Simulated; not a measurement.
How the cohesive energy of NbB (model structure, from the rocksalt type, Fm-3m, No. 225) moves with the method

No measured value is used here.

```csv
level (code),value (eV/atom),cell (Å³/atom)
LDA,8.45,11.78
PBE,7.24,12.27
PBEsol,7.82,11.98
PBE-D3(BJ),7.73,11.93
r²SCAN,6.99,12.24
```

LDA, PBE, PBEsol, PBE-D3(BJ), r²SCAN: the run has no spin polarisation, so it can have missed a magnetic state. LDA, PBE, PBEsol, PBE-D3(BJ): the free Nb atom's electronic state is in doubt, as one electron is shared between two nearly degenerate levels; under r²SCAN the levels are filled whole. Each level is taken at its own relaxed cell. Cutoffs differ between the levels. The program's density-functional and Hartree–Fock values are scalar-relativistic unless marked +SOC, with PAW data made under PBE.

A model structure was made by putting elements into a prototype or built by hand; it is no filed structure, need not be a known phase, and can be a saddle point held by its symmetry.

The program is a code for electronic structure.
